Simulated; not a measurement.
Input:

```
Ru
1.0
    2.47955     0.00000     0.00000
    0.00000     2.47955     0.00000
    0.00000     0.00000     2.47955
Ru
1
Direct
  0.00000   0.00000   0.00000
```

Method: PBEsol with spin-orbit coupling, rigid bands (plane waves, PAW). Condition of this run: spin-orbit coupling switched on. Cell: cell and atoms relaxed with PBEsol.

Q: For narrow interconnects the product ρ₀λ of bulk resistivity and mean free path ranks metals, the lower the better. What is it here?

A: 4.1 ×10⁻¹⁶ Ω·m².

Q: And the Drude plasma energy and the root-mean-square Fermi velocity at 300 K?

A: 9.0 eV; 5.8e5 m/s.

A metal at this level (no band gap); rigid bands, thermally averaged at 300 K, both spins. τ is one relaxation time for all states; the product of resistivity and mean free path takes one path for all states instead.

Ru (Pm-3m) is not the form stable at room temperature and pressure; it is a metastable, high-pressure, high- or low-temperature or hypothetical form.
